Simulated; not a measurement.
```yaml
crystal:
  lattice:
    - [16.50000, 0.00000, 0.00000]
    - [0.00000, 16.00000, 0.00000]
    - [0.00000, 0.00000, 2.79100]
  atoms:
    - { symbol: Ti, position: [0.36240, 0.50000, 0.50000] }
    - { symbol: Ti, position: [0.45414, 0.35529, 0.50000] }
    - { symbol: Ti, position: [0.45414, 0.64471, 0.50000] }
    - { symbol: Ti, position: [0.49673, 0.50000, 0.00000] }
    - { symbol: Ti, position: [0.59259, 0.35919, 0.00000] }
    - { symbol: Ti, position: [0.59259, 0.64081, 0.00000] }
    - { symbol: Ti, position: [0.64994, 0.50000, 0.50000] }
```

Computed with PBE (plane waves to 420 eV, PAW). Mesh 1×1×22. No spin polarisation, so a magnetic state wasn't tested. It repeats along c; a and b span vacuum. A model structure. Symmetry and one short period hold its shape; lower forms weren't sought. Buckling under compression is shut out by symmetry and the short period.

Q: Say what this body is, and give its properties.

A: Bare Ti wire along [11-20], 7 atoms a period. An idealised model, cut from the bulk lattice.
* **largest distance between nuclei across the axis**: 5.11 Å
* **energy over the bulk Ti**: +1174 meV/atom
* **PBE gap**: none (under 0.01 eV)
* **crossings of the Fermi level between Γ and the zone edge (49 points)**: 5, each for both spins (ideal conductance 5 × 2e²/h)
* **work function (PBE)**: 3.57 eV
* **axial stiffness dF/dε**: 61 nN
